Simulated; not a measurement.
Cell and atoms of amorphous Ti42O96 on silicon (001): Atoms 1 to 63 are the crystal's; the lateral cell is the crystal's, and c was relaxed.

```xyz
201
Lattice="11.6036 0.0000 0.0000 0.0000 11.6036 0.0000 0.0000 0.0000 23.1563" Properties=species:S:1:pos:R:3 pbc="T T T"
Si     2.2417     2.5266    23.1145
Si     2.2672     5.8999     0.5919
Si     2.8073     9.6798     0.4206
Si     6.5970     1.0696    22.8279
Si     6.2198     5.1448     0.4964
Si     5.8167     8.7409     0.1129
Si     9.4210     1.7578     0.2944
Si     9.4723     5.6527     0.5286
Si     8.8739     9.5885     0.5890
Si     2.2780    11.5428     1.7034
Si     2.0825     3.9487     1.8212
Si     2.0787     7.8561     1.7758
Si     5.8952     0.7746     1.8911
Si     5.9014     3.2732     1.9697
Si     5.8239     7.1206     1.7951
Si     9.6755    11.5068     1.7132
Si     9.8769     3.6829     1.6998
Si     9.6573     7.6596     1.7281
Si     0.1617    11.5622     2.8829
Si     0.1369     3.8752     3.0910
Si     0.0600     7.7866     2.9936
Si     4.0565     0.0153     3.2097
Si     3.9679     3.7716     3.2314
Si     3.9722     7.6168     3.1746
Si     7.7894     0.0765     3.1302
Si     7.8971     3.7667     3.1606
Si     7.7499     7.5538     3.1295
Si     0.1902     1.8724     4.3212
Si     0.0617     5.8546     4.3846
Si     0.0828     9.6787     4.3505
Si     3.9463     1.8911     4.6531
Si     3.9230     5.7231     4.5512
Si     4.0160     9.6322     4.4533
Si     7.8757     1.9009     4.5880
Si     7.8280     5.6797     4.5709
Si     7.7035     9.6126     4.3130
Si     1.9707     2.0131     5.9010
Si     1.9594     5.8301     5.7967
Si     1.9931     9.7135     5.7607
Si     5.9348     1.9056     5.9678
Si     5.8520     5.7222     5.9374
Si     5.8955     9.6472     5.8235
Si     9.9105     1.8275     5.6944
Si     9.8230     5.6682     5.8370
Si     9.6660     9.5230     5.6024
Si     1.8564     0.0309     7.2029
Si     2.4901     4.0066     7.1150
Si     1.9407     7.7815     7.1386
Si     5.7953    11.5079     7.2780
Si     6.2652     3.8470     7.3382
Si     5.7263     7.7437     7.1528
Si     9.6827    11.4488     6.9018
Si    10.2372     3.6675     7.1070
Si     9.6552     7.6519     7.1009
Si    11.3997    11.2597     8.4603
Si     0.5997     3.8009     8.4756
Si    11.5733     7.9678     8.3944
Si     3.7562    11.4551     8.5731
Si     4.9888     3.1322     9.1429
Si     3.8260     8.0676     8.5853
Si     7.8709     0.2401     8.3224
Si     8.3680     3.4344     8.4575
Si     7.6428     7.5209     8.3968
Ti     2.2213     4.1872    13.3174
Ti     1.1609    10.4022    17.9765
Ti     2.8676     6.0971    18.8874
Ti     7.8029     5.5603    21.0721
Ti     4.2744     8.8214    17.2153
Ti     4.5114     3.2282    11.9318
Ti     9.1777    10.8840    18.1966
Ti     5.9113     2.4220    16.1679
Ti     9.0422     5.2709    13.6332
Ti     0.0776     6.4896    13.2751
Ti     0.0288     5.8408    21.2115
Ti    10.3256     5.3853    10.8410
Ti    10.0427    11.3030    15.8320
Ti     1.7205     1.3387    20.3633
Ti     7.0502     9.7590    11.1315
Ti    11.4736     3.8300    15.3923
Ti     2.6473     2.0405    10.2945
Ti    11.1519     9.6734    13.6509
Ti     9.9066     2.7399    20.3761
Ti     6.0730     9.2227    19.8261
Ti     7.3448     3.5127    19.0533
Ti     4.4585     6.5356    21.3061
Ti     8.7991    11.2196    20.7458
Ti     6.4819    10.7594    15.5845
Ti     2.5538     9.3497    20.2355
Ti     4.3380     2.5778    20.8356
Ti     1.0546     3.9253    18.8586
Ti     9.4395    11.5309    11.1153
Ti     1.1561     1.0091    15.2793
Ti     4.4313     0.3010    13.6831
Ti     7.7599     2.9516    11.3791
Ti     3.9265     6.7481    11.8853
Ti     0.1936     8.7270    10.8063
Ti    10.4305     1.9505    17.8299
Ti     3.5374    10.0261    11.2338
Ti     3.6035     0.2601    16.5757
Ti     9.8999     8.4774    20.7759
Ti     7.0907     6.6866    10.9986
Ti     5.9182     5.0085    13.8035
Ti     7.4782     7.1682    18.5392
Ti     5.5171     8.4048    13.9318
Ti     8.5773     7.7003    15.2050
O      1.1363     5.7238    19.6381
O      3.5063     0.9717    20.6545
O     10.0596     6.8942    14.1972
O     11.1554     4.1139    20.4547
O      6.6827     8.1800    12.1545
O      7.1593     2.6256    17.3914
O      1.1399     1.8598    22.0515
O      7.8503     5.4701     0.1780
O      3.6856     6.1316    22.9172
O      2.3952     2.9683    19.7224
O      4.8706     6.6209    13.6948
O      2.9912     0.7872    14.7993
O      7.5937     8.4077     9.8302
O      8.1213    11.0298     9.7749
O      5.9475     8.2095    18.1622
O      4.4902     9.6902     0.3411
O      9.3735     9.7311    22.1422
O      8.5775     7.4869    17.0080
O      4.3881     1.8413    17.0362
O      9.7536     9.4855    14.8168
O     11.5214     4.8989     9.5243
O      1.1229     2.5018     9.4136
O      5.5114     1.9953    22.0967
O      6.0046     5.3662    21.9594
O      0.2134    11.1803    14.5081
O      9.3020     3.2246    18.5543
O      2.2997     5.8586    12.3694
O     11.2104     7.0006    11.4429
O      1.3619     8.8436    18.8620
O      2.8018     1.2104     0.7706
O      7.8109     2.1123     0.1619
O      6.2580     0.9895    15.0274
O      8.2476    10.5621    12.2182
O     10.7827    10.0949    11.8300
O      1.1590     2.7717    14.4923
O      7.5212    10.3101    19.4480
O      8.1959    11.0724    16.4341
O      4.2037     9.6988    19.5187
O      7.4097     6.0804     9.2007
O      7.1405     5.4099    19.0999
O      7.5499     3.9625    12.8567
O      8.8835     1.5594    11.7348
O      7.2104     9.5696     0.4417
O      8.6619     6.1314    11.7081
O      6.0651     2.9318    10.4792
O      2.9733     0.1165    10.1157
O      8.5793     7.2851    20.2406
O      4.2163     5.3606    19.9412
O     11.5945     3.6328    17.2262
O      4.1665     1.6971     8.8934
O     10.7823     0.3548     9.8273
O      4.0398     4.2161    13.5717
O      1.0421     5.6395    22.6543
O      2.2301     9.6906    22.0441
O     10.0468     9.9107    19.6995
O      0.0984     1.9680    19.2414
O      2.7785    10.0765    16.9989
O      9.8381     1.4081    21.8469
O      9.7598     4.1304    14.9047
O      4.5320     8.4205    15.5212
O      3.1653    11.0814    12.6046
O      9.8534     5.8226    22.0657
O      5.8997     4.0575    15.3320
O      5.6099     5.6510    11.5716
O      3.0977     7.5159    20.5351
O      2.3723     4.6868    17.8230
O      0.8405     5.2374    14.5617
O      0.6743     8.2964    13.5308
O      5.4103    10.4421    11.0103
O      1.5600    11.1649    19.6327
O     10.9729    10.4857    17.2862
O      7.5104     6.2153    14.3884
O      2.4482     2.8335    12.0136
O      5.2803    10.6789    16.9352
O      4.0228     8.5135    12.4139
O      3.3293     3.3693    22.2357
O      5.4722    10.3556    13.9127
O      3.9231     7.2327    10.0176
O      3.7642     3.7783    10.0780
O      5.7416     8.2564    21.6427
O      1.8882     9.0599    10.8962
O      8.0373     1.8259     8.7999
O      7.2518     0.0283    21.7474
O      7.0955     8.8756    14.9677
O      5.0724     1.6771    12.6214
O     11.4563     9.6296     8.9889
O      1.6241     0.6916    17.0313
O      9.3713     0.8484    19.3005
O      3.8056     9.7066     9.0078
O     10.7321     4.6724    12.4038
O      5.7587     2.9570    19.6668
O     11.4777     7.6839    21.0068
O      8.3923     3.7969    20.8665
O      8.7679     3.9289    10.0624
O     10.7508     1.5157    15.9155
O      3.3757     7.3196    17.6904
```

These are PBE, scalar-relativistic without spin-orbit coupling (plane waves to 420 eV, PAW) values and carry that method's errors.

The film was packed at random, melted and quenched by ab initio MD while the crystal's atoms were held, annealed with the faces free, and all was then relaxed with DFT. The hot cell started wider than the set density and was brought back towards it in steps. It is a model cell: composition and starting density were chosen by hand. No dispersion term was used.

Bonds are counted up to Si-Si 2.60 Å, Si-Ti 2.78 Å, Si-O 2.02 Å, Ti-Ti 3.12 Å, Ti-O 2.58 Å, O-O 1.58 Å. Two cations that share two anions don't count as bonded, nor two that share one unless they lie closer than Si-Si 2.38 Å, Si-Ti 2.71 Å, Ti-Ti 3.04 Å.

Question: Which bonds join crystal and film, and how many per nm² of interface (two interfaces a cell)?

Answer: Si-O: 41 (15.2 per nm²), Si-Ti: 1 (0.4 per nm²).

Question: Give the coordination and bond lengths of the film's atoms.

Answer: 
The mean coordination of Ti by anions comes out as 5.07 (7 with 4, 25 with 5, 10 with 6); 11 close contacts or bonds to cations besides, the mean coordination of O is 2.65 (37 with 2, 56 with 3, 3 with 4) and the mean Ti-O bond is 1.973 Å (spread 0.147 Å, 213 counted). The mean Ti-Ti close contact is 2.952 Å (spread 0.081 Å, 5 counted) and the bond angle at Ti is mean 104.0°, spread 27.1°. The bond angle at O is mean 118.8°, spread 23.7°.

Question: How many Si atoms have 0, 1, 2, 3 and 4 or more oxygen neighbours?

Answer: 0: 44, 1: 2, 2: 12, 3: 5.
